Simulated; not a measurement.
**A computed series for Gd: response to strain**

Base system: Gd in the hcp (Mg type) structure (space group P6_3/mmc, No. 194; a = 3.5688 Å, c = 5.7001 Å; ferromagnetic; relaxed with 0.1 eV smearing). Axes: x lies along a and z along c of the hexagonal cell.

Strains are applied to the cell and any free atomic positions relax; under biaxial strain the out-of-plane vector relaxes too; under stress the whole cell relaxes.

Method: DFT with PBEsol, PAW potentials and a 420 eV plane-wave cutoff, without spin-orbit coupling, earlier PAW set.

Notes on the quantities. energy relative to the base: free energy F; pressure: mean of the normal stresses, compression positive.

```tsv
change	energy relative to the base	pressure	largest site moment	shortest interatomic distance
base	0 meV/atom	0.0 GPa	7.28 μB	3.517 Å
biaxial strain +3.98 %, plane normal [001], relaxed out of plane	–	-1.9 GPa	7.27 μB	3.526 Å
isotropic strain +0.34 %	(withheld)	-0.3 GPa	7.29 μB	3.529 Å
uniaxial strain ε_xx = −4.58 %	+14 meV/atom	1.7 GPa	7.25 μB	3.405 Å
uniaxial strain ε_xx = +0.91 %	+0.5 meV/atom	-0.3 GPa	7.28 μB	3.522 Å
uniaxial strain ε_zz = +3.15 %	+6.7 meV/atom	-1.0 GPa	7.31 μB	3.569 Å
uniaxial stress, 0.5 GPa tension along x	+0.4 meV/atom	–	7.28 μB	3.516 Å
tensor shear ε_yz = +2.39 %	+4.8 meV/atom	0.0 GPa	7.26 μB	3.442 Å
```

Question: Some entries are withheld; estimate them.

Answer: 
- isotropic strain +0.34 %, energy relative to the base: +0.3 meV/atom

The magnetic state is the one reached from the starting moments; the real material's order can differ, and small cells can't hold many antiferromagnetic ones. The state of the 4f shell was not checked for lower solutions. Beyond what the load breaks, stability against distortions was not tested.
